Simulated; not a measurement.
**A computed series for Ag: response to strain**

Start from Ag in the fcc (Cu type) structure (space group Fm-3m, No. 225; a = 4.054 Å; relaxed with 0.1 eV smearing). Axes: x, y, z lie along the cube axes.

Strains are applied to the cell and any free atomic positions relax.

Computed with PBEsol, spin-orbit coupling left out.

Candidates:
(a) tensor shear ε_xy = +1.71 %
(b) tensor shear ε_xy = +2.00 %
(c) tensor shear ε_xy = +1.43 %

Notes on the quantities. energy relative to the base: free energy F.

**Question.** Order them by energy relative to the base, lowest first.

**Answer.** (c) tensor shear ε_xy = +1.43 % (+2.4 meV/atom), (a) tensor shear ε_xy = +1.71 % (+3.4 meV/atom), (b) tensor shear ε_xy = +2.00 % (+4.6 meV/atom)
